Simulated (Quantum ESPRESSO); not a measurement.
Output of a Quantum ESPRESSO run (abridged):

```
     Message from routine setup:
     using ibrav=0 with symmetry is DISCOURAGED, use correct ibrav instead
     G-vector sticks info
     --------------------
     sticks:   dense  smooth     PW     G-vecs:    dense   smooth      PW
     Sum         725     577    177                51791    37129    6293

     bravais-lattice index     =            0
     lattice parameter (alat)  =       6.7415  a.u.
     unit-cell volume          =    1084.9729 (a.u.)^3
     number of atoms/cell      =            6
     number of atomic types    =            2
     number of electrons       =        50.00
     number of Kohn-Sham states=           30
     kinetic-energy cutoff     =      40.0000  Ry
     charge density cutoff     =     200.0000  Ry
     scf convergence threshold =      1.0E-10
     mixing beta               =       0.7000
     number of iterations used =            8  plain     mixing
     Exchange-correlation=  SLA  PZ   NOGX NOGC
                           (   1   1   0   0   0   0   0)

     crystal axes: (cart. coord. in units of alat)
               a(1) = (   1.000000   0.000000   0.000000 )
               a(2) = (   0.000000   1.000000   0.000000 )
               a(3) = (   0.000000   0.000000   3.541128 )

     reciprocal axes: (cart. coord. in units 2 pi/alat)
               b(1) = (  1.000000  0.000000  0.000000 )
               b(2) = (  0.000000  1.000000  0.000000 )
               b(3) = (  0.000000  0.000000  0.282396 )

     ./na_lda_v1.5.uspp.F.UPF
     Pseudo is Ultrasoft, Zval =  9.0
     Using radial grid of  819 points,  5 beta functions with:
     Q(r) pseudized with  8 coefficients,  rinner =    1.250   1.250   1.250
                                                       1.250   1.250

     ./cl_lda_v1.4.uspp.F.UPF
     Pseudo is Ultrasoft + core correction, Zval =  7.0
     Using radial grid of  909 points,  6 beta functions with:
     Q(r) pseudized with  8 coefficients,  rinner =    1.300   1.300   1.300
                                                       1.300   1.300

     atomic species   valence    mass     pseudopotential
     Na                9.00    22.98980     Na( 1.00)
     Cl                7.00    35.45000     Cl( 1.00)

     16 Sym. Ops., with inversion, found

   Cartesian axes

     site n.     atom                  positions (alat units)
         1        Na     tau(   1) = (   0.0000000   0.0000000   0.8034820  )
         2        Na     tau(   2) = (   0.0000000   0.0000000   2.7376464  )
         3        Na     tau(   3) = (   0.0000000   0.0000000   1.7705642  )
         4        Na     tau(   4) = (   0.5000000   0.5000000   0.0000000  )
         5        Cl     tau(   5) = (   0.5000000   0.5000000   1.2719025  )
         6        Cl     tau(   6) = (   0.5000000   0.5000000   2.2692259  )

     number of k points=    30  Fermi-Dirac smearing, width (Ry)=  0.0100
                       cart. coord. in units 2pi/alat
        k(    1) = (   0.0000000   0.0000000   0.0000000), wk =   0.0156250
        k(    2) = (   0.0000000   0.0000000  -0.1411979), wk =   0.0156250
        k(    3) = (   0.0000000   0.1250000   0.0000000), wk =   0.0625000
   [... 27 lines left out ...]

     Dense  grid:    51791 G-vectors     FFT dimensions: (  32,  32, 108)

     Smooth grid:    37129 G-vectors     FFT dimensions: (  27,  27, 100)

     Initial potential from superposition of free atoms

     starting charge      49.9779, renormalised to      50.0000

     negative rho (up, down):  3.048E-02 0.000E+00

     Self-consistent Calculation

     iteration #  1     ecut=    40.00 Ry     beta= 0.70
     Davidson diagonalization with overlap
     ethr =  1.00E-02,  avg # of iterations =  5.8

     Threshold (ethr) on eigenvalues was too large:
     Diagonalizing with lowered threshold

     Davidson diagonalization with overlap
     ethr =  2.20E-04,  avg # of iterations =  4.4

     negative rho (up, down):  3.138E-02 0.000E+00

     total energy              =    -447.53340530 Ry
     estimated scf accuracy    <       0.10605637 Ry

     iteration #  2     ecut=    40.00 Ry     beta= 0.70
     Davidson diagonalization with overlap
     ethr =  2.12E-04,  avg # of iterations =  4.8

     negative rho (up, down):  3.030E-02 0.000E+00

     total energy              =    -447.55823816 Ry
     estimated scf accuracy    <       0.04741083 Ry

     iteration #  3     ecut=    40.00 Ry     beta= 0.70
     Davidson diagonalization with overlap
     ethr =  9.48E-05,  avg # of iterations =  3.9

     negative rho (up, down):  3.004E-02 0.000E+00

     total energy              =    -447.56816745 Ry
     estimated scf accuracy    <       0.00558622 Ry

   [... 5 blocks of this kind left out ...]

     iteration #  9     ecut=    40.00 Ry     beta= 0.70
     Davidson diagonalization with overlap
     ethr =  1.64E-11,  avg # of iterations =  3.6

     negative rho (up, down):  2.991E-02 0.000E+00

     total energy              =    -447.56995966 Ry
     estimated scf accuracy    <          5.5E-10 Ry

     iteration # 10     ecut=    40.00 Ry     beta= 0.70
     Davidson diagonalization with overlap
     ethr =  1.10E-12,  avg # of iterations =  2.9

     negative rho (up, down):  2.991E-02 0.000E+00

     End of self-consistent calculation

          k = 0.0000 0.0000 0.0000 (  4649 PWs)   bands (ev):

   -49.5415 -49.1974 -49.1974 -48.7519 -22.0452 -22.0194 -22.0194 -21.6951
   -21.6945 -21.6851 -21.6851 -21.6851 -21.6851 -21.2602 -21.2383 -21.2383
   -13.0820 -12.9205  -2.4107  -1.3175  -0.4265  -0.4265  -0.3129  -0.3129
     0.9261   2.8402   4.0130   6.0581   6.6718   8.5214

          k = 0.0000 0.0000-0.1412 (  4664 PWs)   bands (ev):

   -49.5415 -49.1974 -49.1974 -48.7519 -22.0452 -22.0194 -22.0194 -21.6954
   -21.6943 -21.6851 -21.6851 -21.6851 -21.6851 -21.2602 -21.2383 -21.2383
   -13.0820 -12.9206  -2.4019  -1.3493  -0.4265  -0.4265  -0.3129  -0.3129
     1.0800   2.4343   4.7988   5.1765   7.2172   8.5231

   [... 28 blocks of this kind left out ...]

     the Fermi energy is     3.6313 ev

!    total energy              =    -447.56995966 Ry
     estimated scf accuracy    <          1.1E-11 Ry
     smearing contrib. (-TS)   =      -0.00503003 Ry
     internal energy E=F+TS    =    -447.56492963 Ry

     The total energy is F=E-TS. E is the sum of the following terms:
     one-electron contribution =    -359.96692455 Ry
     hartree contribution      =     188.68124160 Ry
     xc contribution           =     -74.59752339 Ry
     ewald contribution        =    -201.68172328 Ry

     convergence has been achieved in  10 iterations

     negative rho (up, down):  2.991E-02 0.000E+00

     Forces acting on atoms (cartesian axes, Ry/au):

     atom    1 type  1   force =     0.00000000    0.00000000    0.00761622
     atom    2 type  1   force =     0.00000000    0.00000000   -0.00761622
     atom    3 type  1   force =     0.00000000    0.00000000    0.00000000
     atom    4 type  1   force =     0.00000000    0.00000000    0.00000000
     atom    5 type  2   force =     0.00000000    0.00000000    0.00203344
     atom    6 type  2   force =     0.00000000    0.00000000   -0.00203344

     Total force =     0.011148     Total SCF correction =     0.000016

     negative rho (up, down):  2.991E-02 0.000E+00
          total   stress  (Ry/bohr**3)                   (kbar)     P=      -19.65
  -0.00014948   0.00000000   0.00000000          -21.99        0.00        0.00
   0.00000000  -0.00014948   0.00000000            0.00      -21.99        0.00
   0.00000000   0.00000000  -0.00010184            0.00        0.00      -14.98

   JOB DONE.
```

Reconstruct the input of this run.

Other spellings and defaults could give the same log, and not every line can be read from it. The input that was run (DFT, LDA (PZ), plane waves, GBRV 1.5 ultrasoft (LDA) pseudopotentials):

```fortran
&CONTROL
  calculation = 'scf',
  prefix = 'Na2Cl',
  outdir = './tmp/',
  pseudo_dir = './',
  tprnfor = .true.,
  tstress = .true.,
/
&SYSTEM
  ibrav = 0,
  nat = 6,
  ntyp = 2,
  ecutwfc = 40,
  ecutrho = 200,
  occupations = 'smearing',
  smearing = 'fd',
  degauss = 0.0099958,
/
&ELECTRONS
  conv_thr = 1e-10,
/
ATOMIC_SPECIES
Na    22.9898  na_lda_v1.5.uspp.F.UPF
Cl    35.4500  cl_lda_v1.4.uspp.F.UPF
ATOMIC_POSITIONS {angstrom}
Na    0.000000000    0.000000000    2.866397295
Na    0.000000000    0.000000000    9.766468705
Na    0.000000000    0.000000000    6.316433000
Na    1.783734500    1.783734500    0.000000000
Cl    1.783734500    1.783734500    4.537472810
Cl    1.783734500    1.783734500    8.095393190
K_POINTS {automatic}
8 8 2  0 0 0
CELL_PARAMETERS {angstrom}
   3.567469000     0.000000000     0.000000000
   0.000000000     3.567469000     0.000000000
   0.000000000     0.000000000    12.632866000
```

The starting cell comes from a database of computed structures (which also holds hypothetical and non-ambient phases and stackings), without a prior relaxation at this level. Its lattice was rescaled by a random factor within 2.5 % of one. The run gives no clean gap (levels at the Fermi energy touch, overlap or are partly filled at this smearing), which alone does not show that the compound is a metal.
